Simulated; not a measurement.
SrHfN₂ (R-3m, No. 166, 4 atoms in the cell; start mp-9383) was calculated with PBE0 form with 10 % exact exchange (PAW).

Settings: plane-wave cutoff 460 eV, 8×8×8 k mesh, Fermi–Dirac smearing 0.01 eV, scalar-relativistic PAW data made under PBE.

Cell (relaxed with PBEsol):

```
HfSrN2
1.0
    1.65982     0.95830     5.86088
   -1.65982     0.95830     5.86088
    0.00000    -1.91660     5.86088
Sr Hf N
1 1 2
Direct
  0.00000   0.00000   0.00000
  0.50000   0.50000   0.50000
  0.23313   0.23313   0.23313
  0.76687   0.76687   0.76687
```

**Question.** Predict the band gap, smallest direct gap on the k points sampled and direct gap at Γ.

**Answer.** 
- band gap = 0.85 eV (on the SCF k mesh)
- smallest direct gap on the k points sampled = 1.45 eV
- direct gap at Γ = 3.14 eV

Note: cell and atoms aren't relaxed at this level (largest force component 0.08 eV/Å, pressure 4.7 GPa).

Spin–orbit coupling is not included.

Computed values are for the static lattice.

A start named mp-… is a Materials Project structure, which need not be a measured phase.

The program is an electronic-structure code.
